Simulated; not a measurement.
Output of an unnamed-code run (abridged):

```
WARN the atoms were moved onto the symmetric positions of the space group found under crystal.symmetry.tolerance 1.0e-5 (fractional …
WARN dft: RAYON_NUM_THREADS=1 ignored (pool sized by the plan → 1); use --threads N
Pseudopotentials: kind: paw
Pseudopotential: Ti, paw, valence charge 12
Pseudopotential: Al, paw, valence charge 3
Crystal: 16 atoms, lattice volume = 603.573 Å³
Basis set: ecut = 420 eV, 11843 PW (Γ), exchange–correlation on 64×80×300 points (8 copies of the dense FFT grid, shifted against one another)
Bands: 94, of which v1, the nominal top of the filled ones, is band 78 counted from 1 (77 counted from 0)
Symmetry: 8 space group operations
Space group: Pmma (ITA 51), of the structure as read, at distance tolerance 8.5e-5 Å
k-points: 20 of 63
Initial density: superposition of atomic densities (neutral atoms: chi_scale 0, normalization atom)
Initial wavefunctions: pseudopotential atomic-orbital guess
Eigensolver: davidson
Functional: x = pbe(κ = 0.804, μ = 0.2195149727645171), c = pbe(β = 0.06672455060314922)
SCF iter   1: F=—  HF=-32154.911808 eV  |F-HF|=—  |Δ(HF+E_count)|=         —  Δρ=5.36e-2  dr2=1.97e2  ethr=3.10e-3  ⟨swp⟩=10.3  Hψ=9354  notcnv=0
all-band conjugate gradients solve this SCF's bands
preconditioner: auto → LDOS
SCF iter   2: F=—  HF=-32155.356335 eV  |F-HF|=—  |Δ(HF+E_count)|=   4.45e-1  Δρ=8.92e-2  dr2=4.48e2  ethr=3.10e-3  ⟨swp⟩=12.7  Hψ=11719  notcnv=0  defer=10  recentre
SCF iter   3: F=—  HF=-32145.879184 eV  |F-HF|=—  |Δ(HF+E_count)|=    9.48e0  Δρ=2.66e-2  dr2=4.02e1  ethr=3.10e-3  ⟨swp⟩=9.2  Hψ=8073  notcnv=0  defer=7
SCF iter   4: F=—  HF=-32143.818985 eV  |F-HF|=—  |Δ(HF+E_count)|=    2.06e0  Δρ=7.59e-3  dr2=2.52e0  ethr=3.10e-3  ⟨swp⟩=5.0  Hψ=3361  notcnv=0  defer=1
SCF iter   5: F=—  HF=-32143.759859 eV  |F-HF|=—  |Δ(HF+E_count)|=   5.91e-2  Δρ=4.41e-3  dr2=1.01e0  ethr=1.61e-3  ⟨swp⟩=3.3  Hψ=2850  notcnv=0
SCF iter   6: F=—  HF=-32143.730824 eV  |F-HF|=—  |Δ(HF+E_count)|=   2.90e-2  Δρ=2.28e-3  dr2=1.84e-1  ethr=6.46e-4  ⟨swp⟩=2.1  Hψ=2314  notcnv=0
SCF iter   7: F=—  HF=-32143.727411 eV  |F-HF|=—  |Δ(HF+E_count)|=   3.41e-3  Δρ=6.37e-4  dr2=1.26e-2  ethr=1.18e-4  ⟨swp⟩=2.4  Hψ=2427  notcnv=0  defer=1
SCF iter   8: F=—  HF=-32143.728092 eV  |F-HF|=—  |Δ(HF+E_count)|=   6.81e-4  Δρ=1.45e-4  dr2=1.71e-4  ethr=8.11e-6  ⟨swp⟩=2.5  Hψ=2601  notcnv=0  defer=1
SCF iter   9: F=—  HF=-32143.728267 eV  |F-HF|=—  |Δ(HF+E_count)|=   1.75e-4  Δρ=5.91e-5  dr2=5.03e-5  ethr=1.10e-7  ⟨swp⟩=3.8  Hψ=3176  notcnv=0
SCF iter  10: F=—  HF=-32143.728739 eV  |F-HF|=—  |Δ(HF+E_count)|=   4.72e-4  Δρ=2.10e-5  dr2=2.91e-6  ethr=3.22e-8  ⟨swp⟩=2.0  Hψ=2517  notcnv=0
SCF iter  11: F=—  HF=-32143.728742 eV  |F-HF|=—  |Δ(HF+E_count)|=   2.80e-6  Δρ=9.69e-6  dr2=9.57e-7  ethr=1.87e-9  ⟨swp⟩=4.0  Hψ=4483  notcnv=0
SCF iter  12: F=-32143.728742 eV  HF=-32143.728742 eV  |F-HF|=5.12e-8  |Δ(HF+E_count)|=   5.40e-7  Δρ=2.99e-6  dr2=6.22e-8  ethr=6.41e-11  ⟨swp⟩=14.8  Hψ=9722  notcnv=0
SCF 1 converged in 12 iterations: F = -32143.728742 eV  dr2 = 6.22e-8
SCF converged after 12 iterations
Free energy (F): -32143.728742 eV
Harris-Foulkes:  -32143.728742 eV  (|F-HF|=5.12e-8)
Internal energy: -32143.029691 eV  (E = F + TS)
E sigma→0 (E₀):  -32143.379217 eV
Entropy (-TS):   -0.699051 eV (-43.691 meV/atom)
Fermi energy:    3.537356 eV
--- Per-component energies (eV) ---
  E_band       = -3305.065873
  E_kinetic    = 3453.398532
  E_local      = -104534.931335  (includes V_loc(G=0)·N_el)
  E_nonlocal   = 772.955322
  E_hartree    = 50477.867998
  E_xc         = -1535.983518
  E_vxc        = -1850.272203  (∫ρ·V_xc dr)
  E_paw        = -14385.609809  (= ΣΔE_a)
  E_vpaw       = -2101.991998  (= ΣTr[D̂ρ^β])
  E_aug_tail   = -0.000993  (compensation charges beyond the density's cutoff)
  E_ewald      = 33609.274110
  E_smearing   = -0.699051  (= −TS)
  E_closure    = -0.000000  (closes the sum)
  Σ components = -32143.728742   (vs F -32143.728742, Δ=0.00e0)
--- Forces (eV/Å), atoms counted from 1 ---
  atom   1  Ti     0.00000000    -0.05508951    -0.06630146
  atom   2  Ti    -0.00000000    -0.30912684     0.49584860
  atom   3  Ti    -0.00000000     0.30912684     0.49584860
  atom   4  Ti     0.00000000     0.05508951    -0.06630146
  atom   5  Ti     0.00000000     0.00000000     0.13941622
  atom   6  Ti     0.00000000     0.00000000    -0.32413496
  atom   7  Ti    -0.00000000     0.30912684    -0.49584860
  atom   8  Ti     0.00000000     0.05508951     0.06630146
  atom   9  Ti     0.00000000    -0.05508951     0.06630146
  atom  10  Ti    -0.00000000    -0.30912684    -0.49584860
  atom  11  Ti     0.00000000     0.00000000     0.32413496
  atom  12  Ti     0.00000000     0.00000000    -0.13941622
  atom  13  Al     0.00000000     0.00000000    -0.41888664
  atom  14  Al     0.00000000     0.00000000    -0.23300164
  atom  15  Al     0.00000000     0.00000000     0.23300164
  atom  16  Al     0.00000000     0.00000000     0.41888664
  max |Σ_I F_I| component: 5.55e-17 eV/Å
--- Stress (GPa, compression-positive) ---
       -2.478937       0.000000       0.000000
        0.000000      -2.129488       0.000000
        0.000000       0.000000      -1.123996
  P = ⅓ Tr σ = -1.9108 GPa (-19.108 kbar)
  The stress holds the Pulay correction. Without it, at fixed plane waves, as pw.x and ABINIT print it: P = -1.9279 GPa
--- Band table (eV; the first three rows and the last of 20) ---
  k-point 0: bands = ["-53.4419", "-53.4419", "-53.3950", "-53.3950", "-53.1684", "-53.1657", "-53.1100", "-53.0577", "-53.0495", "-53.0199", "-53.0101", "-53.0057", "-29.8934", "-29.8920", "-29.8496", "-29.8487", "-29.7927", "-29.7885", "-29.7451", [...]
  k-point 1: bands = ["-53.4397", "-53.4397", "-53.3973", "-53.3973", "-53.1680", "-53.1655", "-53.1082", "-53.0561", "-53.0532", "-53.0209", "-53.0086", "-53.0064", "-29.8918", "-29.8903", "-29.8511", "-29.8503", "-29.7760", "-29.7722", "-29.7417", [...]
  k-point 2: bands = ["-53.4336", "-53.4336", "-53.4037", "-53.4037", "-53.1671", "-53.1652", "-53.1031", "-53.0620", "-53.0518", "-53.0242", "-53.0076", "-53.0057", "-29.8878", "-29.8860", "-29.8549", "-29.8544", "-29.7329", "-29.7322", "-29.7299", [...]
  k-point 19: bands = ["-53.4243", "-53.4243", "-53.4096", "-53.4096", "-53.1691", "-53.1689", "-53.0625", "-53.0517", "-53.0502", "-53.0417", "-53.0285", "-53.0213", "-29.8819", "-29.8817", "-29.8684", "-29.8683", "-29.7226", "-29.7226", [...]
```

The structure:

```
CELL_PARAMETERS angstrom
      4.67361     0.00000     0.00000
      0.00000     5.80115     0.00000
      0.00000     0.00000    22.26190
ATOMIC_POSITIONS crystal
  Ti 0.25000 0.24485 0.46197
  Ti 0.75000 0.25515 0.31444
  Ti 0.75000 0.74485 0.31444
  Ti 0.25000 0.75515 0.46197
  Ti 0.25000 0.00000 0.35247
  Ti 0.75000 0.50000 0.42394
  Ti 0.25000 0.74485 0.68556
  Ti 0.75000 0.75515 0.53804
  Ti 0.75000 0.24485 0.53804
  Ti 0.25000 0.25515 0.68556
  Ti 0.25000 0.50000 0.57607
  Ti 0.75000 0.00000 0.64753
  Al 0.25000 0.50000 0.35094
  Al 0.75000 0.00000 0.42547
  Al 0.25000 0.00000 0.57453
  Al 0.75000 0.50000 0.64906
```

### Question
What input produced this log?

### Answer
Other spellings and defaults could give the same log, and not every line can be read from it. The input that was run (DFT, PBE, plane waves, PAW files):

Unnamed-code input:
```yaml
crystal:
  lattice:
    - [4.673614, 0.000000, 0.000000]
    - [0.000000, 5.801154, 0.000000]
    - [0.000000, 0.000000, 22.261900]
  atoms:
    - { symbol: Ti, position_ang: [1.168403, 1.420407, 10.284308] }
    - { symbol: Ti, position_ang: [3.505210, 1.480170, 7.000010] }
    - { symbol: Ti, position_ang: [3.505210, 4.320984, 7.000010] }
    - { symbol: Ti, position_ang: [1.168403, 4.380747, 10.284308] }
    - { symbol: Ti, position_ang: [1.168403, 0.000000, 7.846696] }
    - { symbol: Ti, position_ang: [3.505210, 2.900577, 9.437599] }
    - { symbol: Ti, position_ang: [1.168403, 4.320984, 15.261890] }
    - { symbol: Ti, position_ang: [3.505210, 4.380747, 11.977704] }
    - { symbol: Ti, position_ang: [3.505210, 1.420407, 11.977704] }
    - { symbol: Ti, position_ang: [1.168403, 1.480170, 15.261890] }
    - { symbol: Ti, position_ang: [1.168403, 2.900577, 12.824390] }
    - { symbol: Ti, position_ang: [3.505210, 0.000000, 14.415204] }
    - { symbol: Al, position_ang: [1.168403, 2.900577, 7.812502] }
    - { symbol: Al, position_ang: [3.505210, 0.000000, 9.471704] }
    - { symbol: Al, position_ang: [1.168403, 0.000000, 12.790196] }
    - { symbol: Al, position_ang: [3.505210, 2.900577, 14.449398] }
basis:
  ecutwfc: 420.0
kpoints:
  mp_grid: { grid: [9, 7, 1] }
hamiltonian:
  xc: pbe
  pseudopotentials: { paw: { folder: ./paw }, kind: paw }
scf:
  occupations: { method: fermi_dirac, width: 0.1 }
output:
  forces: true
  eigenvalues: true
  stress: true
```

The starting cell comes from a database of computed structures (which also holds hypothetical and non-ambient phases and stackings), without a prior relaxation at this level. The slab is cut from that crystal, and its faces are unrelaxed. Its lattice was rescaled in the plane by a random factor within 2.5 % of one. Spin polarisation is off.

The unnamed code is a quantum-chemistry and plane-wave program.
